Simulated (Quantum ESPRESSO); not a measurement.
**A self-consistent single point of PbO₂ (P4_2/mnm, 6 atoms in the cell) with Quantum ESPRESSO**

Computed with PBE, GBRV 1.5 ultrasoft (PBE) pseudopotentials (plane waves; Quantum ESPRESSO 7.5).

This input was run:

```fortran
&control
   calculation = 'scf'
   prefix = 'pwscf'
   outdir = './work'
   pseudo_dir = './'
   tprnfor = .true.
   tstress = .true.
/
&system
   ibrav = 6
   A = 4.9600000000
   C = 3.3900000000
   nat = 6
   ntyp = 2
   ecutwfc = 40
   ecutrho = 200
   occupations = 'smearing'
   smearing = 'gaussian'
   degauss = 0.0073499
/
&electrons
   conv_thr = 1e-10
   mixing_beta = 0.5
/
ATOMIC_SPECIES
Pb   207.2000  pb_pbe_v1.uspp.F.UPF
O     15.9990  o_pbe_v1.2.uspp.F.UPF
ATOMIC_POSITIONS angstrom
Pb    0.0000000000    0.0000000000    0.0000000000
Pb    2.4800000000    2.4800000000    1.6950000000
O     1.5227200000    1.5227200000    0.0000000000
O     4.0027200000    0.9572800000    1.6950000000
O     0.9572800000    4.0027200000    1.6950000000
O     3.4372800000    3.4372800000    0.0000000000
K_POINTS automatic
5 5 7  0 0 0
```

The program printed (abridged):

```
     G-vector sticks info
     --------------------
     sticks:   dense  smooth     PW     G-vecs:    dense   smooth      PW
     Sum        1405    1117    333                26993    19149    3099

     bravais-lattice index     =            6
     lattice parameter (alat)  =       9.3730  a.u.
     unit-cell volume          =     562.8072 (a.u.)^3
     number of atoms/cell      =            6
     number of atomic types    =            2
     number of electrons       =        52.00
     number of Kohn-Sham states=           31
     kinetic-energy cutoff     =      40.0000  Ry
     charge density cutoff     =     200.0000  Ry
     scf convergence threshold =      1.0E-10
     mixing beta               =       0.5000
     number of iterations used =            8  plain     mixing
     Exchange-correlation= SLA  PW   PBE  PBE
                           (   1   4   3   4   0   0   0)

     crystal axes: (cart. coord. in units of alat)
               a(1) = (   1.000000   0.000000   0.000000 )
               a(2) = (   0.000000   1.000000   0.000000 )
               a(3) = (   0.000000   0.000000   0.683468 )

     reciprocal axes: (cart. coord. in units 2 pi/alat)
               b(1) = (  1.000000  0.000000  0.000000 )
               b(2) = (  0.000000  1.000000  0.000000 )
               b(3) = (  0.000000  0.000000  1.463127 )

     ./pb_pbe_v1.uspp.F.UPF
     Pseudo is Ultrasoft + core correction, Zval = 14.0
     Using radial grid of  899 points,  6 beta functions with:
     Q(r) pseudized with  6 coefficients,  rinner =    1.000   1.000   1.000
                                                       1.000   1.000

     ./o_pbe_v1.2.uspp.F.UPF
     Pseudo is Ultrasoft + core correction, Zval =  6.0
     Using radial grid of  737 points,  5 beta functions with:
     Q(r) pseudized with  8 coefficients,  rinner =    0.900   0.900   0.900
                                                       0.900   0.900

     atomic species   valence    mass     pseudopotential
     Pb               14.00   207.20000     Pb( 1.00)
     O                 6.00    15.99900     O ( 1.00)

     16 Sym. Ops., with inversion, found ( 8 have fractional translation)

   Cartesian axes

     site n.     atom                  positions (alat units)
         1        Pb     tau(   1) = (   0.0000000   0.0000000   0.0000000  )
         2        Pb     tau(   2) = (   0.5000000   0.5000000   0.3417339  )
         3        O      tau(   3) = (   0.3070000   0.3070000   0.0000000  )
         4        O      tau(   4) = (   0.8070000   0.1930000   0.3417339  )
         5        O      tau(   5) = (   0.1930000   0.8070000   0.3417339  )
         6        O      tau(   6) = (   0.6930000   0.6930000   0.0000000  )

     number of k points=    24  Gaussian smearing, width (Ry)=  0.0073
                       cart. coord. in units 2pi/alat
        k(    1) = (   0.0000000   0.0000000   0.0000000), wk =   0.0114286
        k(    2) = (   0.0000000   0.0000000   0.2090181), wk =   0.0228571
        k(    3) = (   0.0000000   0.0000000   0.4180362), wk =   0.0228571
   [... 21 lines left out ...]

     Dense  grid:    26993 G-vectors     FFT dimensions: (  48,  48,  30)

     Smooth grid:    19149 G-vectors     FFT dimensions: (  40,  40,  30)

     Initial potential from superposition of free atoms

     starting charge      51.9953, renormalised to      52.0000

     negative rho (up, down):  3.003E-02 0.000E+00

     Self-consistent Calculation

     iteration #  1     ecut=    40.00 Ry     beta= 0.50
     Davidson diagonalization with overlap
     ethr =  1.00E-02,  avg # of iterations =  2.1

     negative rho (up, down):  2.901E-02 0.000E+00

     total energy              =    -456.70160256 Ry
     estimated scf accuracy    <       1.59570315 Ry

     iteration #  2     ecut=    40.00 Ry     beta= 0.50
     Davidson diagonalization with overlap
     ethr =  3.07E-03,  avg # of iterations =  2.0

     negative rho (up, down):  3.098E-02 0.000E+00

     total energy              =    -457.20867630 Ry
     estimated scf accuracy    <       0.45184548 Ry

     iteration #  3     ecut=    40.00 Ry     beta= 0.50
     Davidson diagonalization with overlap
     ethr =  8.69E-04,  avg # of iterations =  2.0

     negative rho (up, down):  3.243E-02 0.000E+00

     total energy              =    -457.27535680 Ry
     estimated scf accuracy    <       0.01310259 Ry

   [... 5 blocks of this kind left out ...]

     iteration #  9     ecut=    40.00 Ry     beta= 0.50
     Davidson diagonalization with overlap
     ethr =  7.98E-11,  avg # of iterations =  7.8

     negative rho (up, down):  3.241E-02 0.000E+00

     total energy              =    -457.27802155 Ry
     estimated scf accuracy    <          6.3E-10 Ry

     iteration # 10     ecut=    40.00 Ry     beta= 0.50
     Davidson diagonalization with overlap
     ethr =  1.21E-12,  avg # of iterations = 10.1

     negative rho (up, down):  3.241E-02 0.000E+00

     End of self-consistent calculation

          k = 0.0000 0.0000 0.0000 (  2425 PWs)   bands (ev):

    -9.8965  -9.7770  -8.0840  -8.0840  -7.1280  -6.9151  -6.8708  -6.8708
    -6.6973  -6.5754  -6.5394  -6.5107  -6.5107  -4.3516   0.3376   5.0477
     5.0988   5.0988   6.3377   6.6658   6.6731   7.8225   7.8225   7.8556
     7.8556   7.8570   8.5114  12.8540  14.4218  14.4218  18.5002

          k = 0.0000 0.0000 0.2090 (  2397 PWs)   bands (ev):

    -9.7419  -9.6668  -8.4833  -8.4833  -7.0836  -6.8572  -6.6833  -6.5893
    -6.5893  -6.5686  -6.5411  -6.3048  -6.3048  -4.5118   0.2411   4.8550
     5.0312   5.2544   5.2544   6.4215   7.0736   7.1873   7.1873   7.9149
     7.9149   8.3775   9.0187  12.9957  15.1402  15.1402  17.1432

   [... 22 blocks of this kind left out ...]

     the Fermi energy is     8.4819 ev

!    total energy              =    -457.27802155 Ry
     estimated scf accuracy    <          4.2E-11 Ry
     smearing contrib. (-TS)   =      -0.00006638 Ry
     internal energy E=F+TS    =    -457.27795517 Ry

     The total energy is F=E-TS. E is the sum of the following terms:
     one-electron contribution =     -97.38678232 Ry
     hartree contribution      =      89.01310789 Ry
     xc contribution           =    -156.30440179 Ry
     ewald contribution        =    -292.59987894 Ry

     convergence has been achieved in  10 iterations

     negative rho (up, down):  3.241E-02 0.000E+00

     Forces acting on atoms (cartesian axes, Ry/au):

     atom    1 type  1   force =     0.00000000    0.00000000    0.00000000
     atom    2 type  1   force =     0.00000000    0.00000000   -0.00000000
     atom    3 type  2   force =    -0.00080085   -0.00080085    0.00000000
     atom    4 type  2   force =    -0.00080085    0.00080085   -0.00000000
     atom    5 type  2   force =     0.00080085   -0.00080085    0.00000000
     atom    6 type  2   force =     0.00080085    0.00080085    0.00000000

     Total force =     0.002265     Total SCF correction =     0.000000

     negative rho (up, down):  3.241E-02 0.000E+00
          total   stress  (Ry/bohr**3)                   (kbar)     P=       81.37
   0.00051596   0.00000000   0.00000000           75.90        0.00        0.00
   0.00000000   0.00051596   0.00000000            0.00       75.90        0.00
   0.00000000   0.00000000   0.00062741            0.00        0.00       92.30

   JOB DONE.
```

The run converged in 10 iterations.

The starting cell has typed, rounded lattice constants, without a prior relaxation at this level. With a pressure of about 8 GPa the cell is away from its equilibrium volume at this level. The run gives no clean gap (levels at the Fermi energy touch, overlap or are partly filled at this smearing), which alone does not show that the compound is a metal.

Cost on one core of a shared machine: roughly 70 s.
